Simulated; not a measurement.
## PbI2: alloy series

Start from PbI2 in the CdI2 type structure (space group P-3m1, No. 164; a = 4.5593 Å, c = 6.9727 Å).

The other end (x = 1) is SiI₂ in the CdI2 type structure (space group P-3m1, No. 164; a hypothetical phase, not in the database extracts checked): 33.21 Å³/atom, gap 1.47 eV; this end may not be an ambient phase.

Si replaces a fraction x of Pb; each row is one arrangement (x, atoms in the cell, starting space group or random), fully relaxed.

Level of theory: PBE-D3(BJ), PAW, 420 eV (without spin-orbit coupling), earlier PAW set.

Candidates:
(a) x(Si) = 0.5, 6 atoms, P-3m1
(b) x(Si) = 0.5, 6 atoms, P2/m
(c) x(Si) = 0.5, 6 atoms, C2/m

Notes on the quantities. deviation of the volume from the linear: Vegard-type) interpolation.

Problem. Order them by deviation of the volume from the linear, highest first.

Solution. (c) x(Si) = 0.5, 6 atoms, C2/m (+0.7 %), (b) x(Si) = 0.5, 6 atoms, P2/m (0.0 %), (a) x(Si) = 0.5, 6 atoms, P-3m1 (-1.0 %)

Each cell is one ordered arrangement of few atoms, which overstates ordering effects compared with a random alloy. Spin-orbit coupling, missing from the scalar runs, can matter with I and Pb. No phonon test of stability was made. The program warned that a D3 coordination switch lies within reach, so dispersion energies are less smooth here.
